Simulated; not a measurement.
Troubleshooting the program: a failed run on a (001) slab of SiS2 (cut from a parent of space group no. 72; 24 atoms in the cell). The aim is a self-consistent single point with DFT, PBE, plane waves, PAW files.

The input file:

Input:
```yaml
crystal:
  lattice:
    - [5.81779800, 0.00000000, 0.00000000]
    - [0.00000000, 9.93776900, 0.00000000]
    - [0.00000000, 0.00000000, 19.71030000]
  atoms:
    - { symbol: Si, position: [0.00000000, 0.00000000, 0.39443300] }
    - { symbol: Si, position: [0.00000000, 0.00000000, 0.25367400] }
    - { symbol: Si, position: [0.50000000, 0.50000000, 0.25367400] }
    - { symbol: Si, position: [0.50000000, 0.50000000, 0.39443300] }
    - { symbol: Si, position: [0.00000000, 0.00000000, 0.67594600] }
    - { symbol: Si, position: [0.00000000, 0.00000000, 0.53519200] }
    - { symbol: Si, position: [0.50000000, 0.50000000, 0.53519200] }
    - { symbol: Si, position: [0.50000000, 0.50000000, 0.67594600] }
    - { symbol: S, position: [0.79856000, 0.88475000, 0.46481300] }
    - { symbol: S, position: [0.70144000, 0.61525000, 0.32405400] }
    - { symbol: S, position: [0.29856000, 0.61525000, 0.46481300] }
    - { symbol: S, position: [0.20144000, 0.88475000, 0.32405400] }
    - { symbol: S, position: [0.29856000, 0.38475000, 0.32405400] }
    - { symbol: S, position: [0.20144000, 0.11525000, 0.46481300] }
    - { symbol: S, position: [0.79856000, 0.11525000, 0.32405400] }
    - { symbol: S, position: [0.70144000, 0.38475000, 0.46481300] }
    - { symbol: S, position: [0.79856000, 0.88475000, 0.74632600] }
    - { symbol: S, position: [0.70144000, 0.61525000, 0.60556700] }
    - { symbol: S, position: [0.29856000, 0.61525000, 0.74632600] }
    - { symbol: S, position: [0.20144000, 0.88475000, 0.60556700] }
    - { symbol: S, position: [0.29856000, 0.38475000, 0.60556700] }
    - { symbol: S, position: [0.20144000, 0.11525000, 0.74632600] }
    - { symbol: S, position: [0.79856000, 0.11525000, 0.60556700] }
    - { symbol: S, position: [0.70144000, 0.38475000, 0.74632600] }
basis:
  ecutwfc: 145.0
kpoints:
  mp_grid: { grid: [3, 2, 1] }
hamiltonian:
  xc: pbe
  pseudopotentials: { paw: { folder: ./paw }, kind: paw }
scf:
  occupations: { method: cold, width: 0.1 }
output:
  forces: true
  eigenvalues: true
  stress: true
```

Output, abridged:

```
SCF iter   1: F=—  HF=-19496.313515 eV  |F-HF|=—  |Δ(HF+E_count)|=         —  Δρ=3.20e-2  dr2=2.06e1  ethr=3.10e-3  ⟨swp⟩=7.8  Hψ=1770  notcnv=0  defer=42
all-band conjugate gradients solve this SCF's bands
preconditioner: auto → LDOS
SCF iter   2: F=—  HF=-19494.815456 eV  |F-HF|=—  |Δ(HF+E_count)|=    1.50e0  S|Δr|=    0.00e0  Δρ=1.37e-2  dr2=2.54e0  ethr=3.10e-3  ⟨swp⟩=2.8  Hψ=704  notcnv=0  defer=65
   [... lines left out ...]
SCF iter 198: F=—  HF=-19494.347294 eV  |F-HF|=—  |Δ(HF+E_count)|=   3.01e-4  S|Δr|=    0.00e0  Δρ=7.79e-4  dr2=9.37e-2  ethr=4.78e-11  ⟨swp⟩=10.5  Hψ=1991  notcnv=0
SCF iter 199: F=—  HF=-19494.348345 eV  |F-HF|=—  |Δ(HF+E_count)|=   1.05e-3  S|Δr|=    0.00e0  Δρ=7.38e-4  dr2=8.40e-2  ethr=4.78e-11  ⟨swp⟩=6.0  Hψ=1782  notcnv=0
SCF iter 200: F=—  HF=-19494.352767 eV  |F-HF|=—  |Δ(HF+E_count)|=   4.42e-3  S|Δr|=    0.00e0  Δρ=6.78e-4  dr2=7.18e-2  ethr=4.78e-11  ⟨swp⟩=9.0  Hψ=2178  notcnv=0
Error: did not converge after 200 iterations: dr2 = 7.18e-2 (threshold 1.00e-7), under the density mixer `msr1`, which `scf.mixing.algorithm: auto` chose by the deck's other keys (type `scf.mixing.algorithm: msr1` to keep it); raise `scf.max_iter`, which need not help a stalled SCF, or adjust the mixing (`scf.mixing`) or, under a smearing, its width (`scf.occupations.width`, in either direction: another width is another result); this SCF holds its density and magnetisation to the symmetry operations that it keeps, and cannot end on a state that breaks one of them: if the state sought breaks one, re-run with `crystal.symmetry.detect: false`, without `crystal.symmetry.time_reversal: [...]
```

Find the mistake and give the fix.

The fault is a basis or grid far too coarse for these potentials. The error of an incomplete plane-wave basis or grid does not cancel at such settings. To fix it, restore the cutoff that the potentials need and check convergence. The run ended unconverged after 200 iterations.

The sound input it was made from differs as follows (other fixes are possible):
```diff
-basis:
-  ecutwfc: 145.0
-  occupations: { method: cold, width: 0.1 }
+  occupations: { method: cold, width: 0.0073 Ry }
```

With that input, the run converged in 24 iterations: free energy E − TS (on the zero of these files) -19525.6902 eV; pressure averaged over the cell with its vacuum -0.11 GPa; largest force (vector length) 1.097 eV/Å (DFT, PBE, plane waves, PAW files).

On the sound input: the starting cell comes from a database of computed structures (which also holds hypothetical and non-ambient phases and stackings), without a prior relaxation at this level. The slab is cut from that crystal, and its faces are unrelaxed. Its lattice was rescaled in the plane by a random factor within 2.5 % of one. Spin polarisation is off, though cut faces can carry moments. The two faces of this cut differ, and no dipole correction was used. Forces in this geometry exceed 1 eV/Å.
